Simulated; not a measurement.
Take WC (space group P-6m2, No. 187; a = 2.8843 Å, c = 2.8115 Å; relaxed with 0.1 eV smearing) as the base. Axes: x lies along a and z along c of the hexagonal cell.

Level of theory: LDA (PAW; 420 eV plane waves; spin-orbit coupling left out).

One thing is altered: an isotropic linear strain of +2.00 %; the atoms relax in the strained cell.

Problem. Predict the stress tensor and what it implies for the stiffness.

Solution. Stress of the strained cell less that of the base (GPa, compression positive):
```
  -21.0     0.0     0.0
    0.0   -21.0     0.0
    0.0     0.0   -24.7
```

Then B = −ΔP/(ΔV/V₀) with ΔV/V₀ = 0.0612 gives secant stiffness values (nonlinear terms included at this strain): B (at held cell shape, above the free-shape value) ≈ 364 GPa.

As a check, the harmonic strain energy −½ V₀ Δσ:ε is 42 meV/atom; the computed energy rise is 45 meV/atom.

Whether these cells are dynamically stable was not tested. The final runs are not spin-polarised.
